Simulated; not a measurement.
Cell and atoms of molten silicon (Si₆₄): The frame is taken from the liquid, at a set temperature of 1900 K (mean kinetic temperature of the stretch 1955 K), run with the CHGNet potential and a short-range wall. The volume is set by the preparation, not predicted. It is a model cell: composition and starting density were chosen by hand, and all elements were melted together. Levels lie close to the Fermi energy in this frame, and no moments were tried. The stretch lasted under a few ps.

```yaml
crystal:
  lattice:
    - [10.83112, 0.00000, 0.00000]
    - [0.00000, 10.83112, 0.00000]
    - [0.00000, 0.00000, 10.83112]
  atoms:
    - { symbol: Si, position: [0.44555, 0.57185, 0.99617] }
    - { symbol: Si, position: [0.56024, 0.62797, 0.17603] }
    - { symbol: Si, position: [0.30814, 0.61319, 0.36027] }
    - { symbol: Si, position: [0.83680, 0.10674, 0.70905] }
    - { symbol: Si, position: [0.08929, 0.68459, 0.65707] }
    - { symbol: Si, position: [0.78600, 0.50662, 0.68385] }
    - { symbol: Si, position: [0.09019, 0.04353, 0.94720] }
    - { symbol: Si, position: [0.66558, 0.25918, 0.65381] }
    - { symbol: Si, position: [0.90769, 0.96019, 0.05905] }
    - { symbol: Si, position: [0.07825, 0.65721, 0.43235] }
    - { symbol: Si, position: [0.58464, 0.94685, 0.49049] }
    - { symbol: Si, position: [0.90575, 0.56764, 0.34754] }
    - { symbol: Si, position: [0.86194, 0.65930, 0.53640] }
    - { symbol: Si, position: [0.57905, 0.29220, 0.86524] }
    - { symbol: Si, position: [0.80845, 0.03399, 0.24301] }
    - { symbol: Si, position: [0.95255, 0.85465, 0.86560] }
    - { symbol: Si, position: [0.11750, 0.40650, 0.52709] }
    - { symbol: Si, position: [0.12578, 0.89354, 0.74481] }
    - { symbol: Si, position: [0.39684, 0.20442, 0.50185] }
    - { symbol: Si, position: [0.75130, 0.36541, 0.41300] }
    - { symbol: Si, position: [0.89012, 0.91203, 0.61780] }
    - { symbol: Si, position: [0.61500, 0.74094, 0.34601] }
    - { symbol: Si, position: [0.61254, 0.28275, 0.08854] }
    - { symbol: Si, position: [0.32311, 0.46000, 0.15118] }
    - { symbol: Si, position: [0.19103, 0.40067, 0.76282] }
    - { symbol: Si, position: [0.03488, 0.13782, 0.33415] }
    - { symbol: Si, position: [0.00669, 0.17161, 0.54617] }
    - { symbol: Si, position: [0.95228, 0.54266, 0.99942] }
    - { symbol: Si, position: [0.55374, 0.20569, 0.31313] }
    - { symbol: Si, position: [0.66264, 0.06257, 0.94463] }
    - { symbol: Si, position: [0.69182, 0.76055, 0.09332] }
    - { symbol: Si, position: [0.68807, 0.69966, 0.88463] }
    - { symbol: Si, position: [0.18361, 0.77322, 0.96303] }
    - { symbol: Si, position: [0.59125, 0.07608, 0.73662] }
    - { symbol: Si, position: [0.12177, 0.24117, 0.11932] }
    - { symbol: Si, position: [0.87799, 0.71281, 0.17138] }
    - { symbol: Si, position: [0.62758, 0.48008, 0.99744] }
    - { symbol: Si, position: [0.72119, 0.11559, 0.43826] }
    - { symbol: Si, position: [0.90880, 0.32773, 0.05726] }
    - { symbol: Si, position: [0.10761, 0.97580, 0.16641] }
    - { symbol: Si, position: [0.05883, 0.90073, 0.34772] }
    - { symbol: Si, position: [0.24682, 0.22607, 0.34264] }
    - { symbol: Si, position: [0.39565, 0.38028, 0.32864] }
    - { symbol: Si, position: [0.86524, 0.81215, 0.37054] }
    - { symbol: Si, position: [0.87532, 0.15182, 0.93810] }
    - { symbol: Si, position: [0.39782, 0.89190, 0.04856] }
    - { symbol: Si, position: [0.83620, 0.24177, 0.24153] }
    - { symbol: Si, position: [0.09373, 0.73956, 0.17613] }
    - { symbol: Si, position: [0.27798, 0.65173, 0.77920] }
    - { symbol: Si, position: [0.94385, 0.60539, 0.79263] }
    - { symbol: Si, position: [0.38616, 0.06326, 0.79166] }
    - { symbol: Si, position: [0.36840, 0.28273, 0.03689] }
    - { symbol: Si, position: [0.43258, 0.31307, 0.68734] }
    - { symbol: Si, position: [0.01132, 0.24475, 0.75942] }
    - { symbol: Si, position: [0.12931, 0.52937, 0.22172] }
    - { symbol: Si, position: [0.17877, 0.53488, 0.92773] }
    - { symbol: Si, position: [0.39169, 0.99374, 0.45476] }
    - { symbol: Si, position: [0.51876, 0.86557, 0.85843] }
    - { symbol: Si, position: [0.34430, 0.71955, 0.13861] }
    - { symbol: Si, position: [0.37255, 0.04152, 0.22723] }
    - { symbol: Si, position: [0.60462, 0.42931, 0.25811] }
    - { symbol: Si, position: [0.22149, 0.09818, 0.61908] }
    - { symbol: Si, position: [0.29354, 0.23406, 0.86127] }
    - { symbol: Si, position: [0.91341, 0.36346, 0.58093] }
```

Calculation: PBE, scalar-relativistic without spin-orbit coupling (plane waves to 420 eV, PAW). Sampling: one k-point at (1/4, 1/4, 1/4); Fermi-Dirac width 0.1 eV; no spin polarisation. One k-point is coarse where levels lie close to the Fermi energy, as here: forces can move by some tenths of an eV/Å on a denser mesh.

### Question
What static pressure (without the ions' kinetic part) does the frame have on this sampling and cutoff?

### Answer
-0.42 GPa

### Question
Give the forces on the atoms.

### Answer

```tsv
atom	Fx	Fy	Fz
Si1	-2.52	0.79	-0.84
Si2	-0.89	-0.88	0.81
Si3	-0.23	-0.31	-0.35
Si4	-0.73	0.04	-0.24
Si5	0.09	0.12	-0.70
Si6	-0.93	0.31	0.28
Si7	0.32	0.61	-0.28
Si8	0.70	0.88	-0.63
Si9	-0.38	-0.48	-0.30
Si10	1.98	-0.03	0.50
Si11	1.76	-0.94	0.55
Si12	-0.53	-1.54	-1.34
Si13	-0.49	0.51	0.95
Si14	0.18	0.15	-0.45
Si15	-0.22	-0.70	0.69
Si16	-0.93	-0.87	-0.17
Si17	0.85	0.49	0.12
Si18	0.48	0.53	-0.55
Si19	0.37	0.39	-0.11
Si20	0.72	-0.17	-0.11
Si21	0.21	-0.44	0.17
Si22	0.93	1.68	1.25
Si23	-0.06	-1.59	0.43
Si24	-0.58	0.84	-1.53
Si25	-0.10	-0.41	-1.56
Si26	-0.13	-0.24	-1.06
Si27	0.11	-0.97	0.49
Si28	0.43	-0.20	0.64
Si29	-0.79	-1.00	-0.20
Si30	-0.14	0.13	0.83
Si31	0.33	1.66	-0.66
Si32	-0.21	-0.36	-0.50
Si33	0.42	0.71	-0.37
Si34	0.29	-1.39	-0.61
Si35	-0.04	-0.28	0.11
Si36	0.79	-0.97	0.01
Si37	2.06	0.25	-1.30
Si38	-0.08	-0.02	0.24
Si39	0.68	0.49	-0.14
Si40	1.16	1.42	-1.91
Si41	0.08	-0.41	2.53
Si42	-1.12	-0.30	-0.57
Si43	0.53	0.87	1.55
Si44	-1.73	0.68	0.05
Si45	0.11	-0.37	-0.58
Si46	0.03	1.94	-0.74
Si47	0.53	0.88	0.19
Si48	0.43	0.28	-0.69
Si49	1.12	0.62	0.03
Si50	-0.62	0.41	0.69
Si51	-0.80	-1.20	-0.67
Si52	1.11	0.00	2.41
Si53	-0.42	0.36	0.44
Si54	0.62	0.35	0.69
Si55	-0.47	-0.49	0.59
Si56	-0.80	-0.37	1.61
Si57	-2.02	0.05	-0.68
Si58	0.42	0.05	0.30
Si59	-0.39	-2.05	1.48
Si60	-0.05	0.69	0.25
Si61	-0.01	0.14	0.71
Si62	0.25	-1.08	0.19
Si63	-1.25	0.16	-1.79
Si64	-0.46	0.55	-0.15
```
(forces in eV/Å)
